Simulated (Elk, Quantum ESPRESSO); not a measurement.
# Equation of state of zinc-blende SiC (space group 216): energy against volume (Elk, LDA)

```
SiC
1.0
    0.00000     2.09521     2.09521
    2.09521     0.00000     2.09521
    2.09521     2.09521     0.00000
Si C
1 1
Direct
  0.00000   0.00000   0.00000
  0.75000   0.75000   0.75000
```

Level of theory: LDA (PW92), all-electron FP-LAPW, Elk's shipped species files, APW+lo basis with extra local orbitals (Elk). Settings: xctype = 3; rgkmax = 8.55; stype = 3; swidth = 0.000367493 Ha; ngridk = 13 13 13; gmaxvr = 16 1/bohr; nxlo = 2; lorbcnd = true; rmtscf = 0.8; lmaxi = 3; sphere radii = {Si: 1.76, C: 1.44} bohr. The cell above is the first row's. The rows scale it uniformly. In all rows fractional positions and the k mesh are held. E is the free energy at the stated smearing, counted from the lowest row.

| V (Å^3/atom) | E (meV/atom) |
|---|---|
| 9.198 | ? |
| 9.398 | 45.46 |
| 9.598 | 23.70 |
| 9.798 | 9.32 |
| 9.998 | 1.62 |
| 10.198 | 0.00 |
| 10.398 | 3.89 |
| 10.597 | 12.80 |
| 10.797 | 26.27 |

The 8 complete rows are fitted with the third-order Birch-Murnaghan form, a cubic in V^(-2/3), E against V. With u = V^(-2/3) - 0.214, the rows have u = 0.010548, 0.007418, 0.004395, 0.001472, -0.001354, -0.004090, -0.006726, -0.009294. Least squares gives E = 0.057 + 530.72·u + 359275·u² - 144595·u³. Residuals (row less fit): 0.002, -0.005, 0.003, 0.004, 0.003, -0.016, 0.015, -0.004; standard error 0.012 (degrees of freedom: 4). Its minimum lies at u = -0.000738, so V0 = (0.213262)^(-3/2) = 10.15. There d²E/du² = 719200 and d³E/du³ = -867600, so B0 = (4/9) × 10.15^(-7/3) × 719200 × 0.160218 = 229 GPa (the last factor turns the table's units into GPa), and B0' = 4 + (2/3) × 0.213262 × (-867600)/719200 = 3.8.

**Question.** What does the fit predict for E at V = 9.198, and how far is the calculated value from it?

**Answer.** u = 0.013792, so E = 0.057 + 530.72 × 0.013792 + 359275 × 0.013792² - 144595 × 0.013792³ = 75.338 meV/atom. The calculation gives 75.31 meV/atom, 0.028 meV/atom below the prediction (under 0.05 % of the range of E in the table). The row lies outside the fitted rows, so this is an extrapolation. From the scatter of the fitted rows alone, a prediction at this place has a standard error of 0.035 meV/atom, so the miss is 0.8 times that.

Carrying the step between the two nearest rows on in a straight line would have given 67.22, off by 8.09; series whose last step already gives the withheld value aren't shown. The scan was laid around a cell of about the measured size, scaled by a guess for this functional. This is the 3C polytype. The runs keep the symmetry of the cell, so they don't test it for distortions. A plane-wave scan with LDA in the PZ parametrisation (Quantum ESPRESSO, GBRV) gives V0 = 10.14 Å^3/atom and B0 = 229 GPa; a Birch-Murnaghan fit to all rows here lies 0.1 % from it in V0 and 0 % in B0; the two differ in basis, in the treatment of the core (all-electron against pseudopotentials) and in the LDA parametrisation, and may differ in mesh. Values depend on the basis (sphere radii, cutoffs, local orbitals), which need not be converged. Sphere radii are the same in all rows. Cutoffs and mesh are single choices, not tested for convergence of this quantity. Series with a scatter that would blur these digits, or in which a gap closes, are not shown. Nor are scans whose minimum lies at an end fitted in this form.
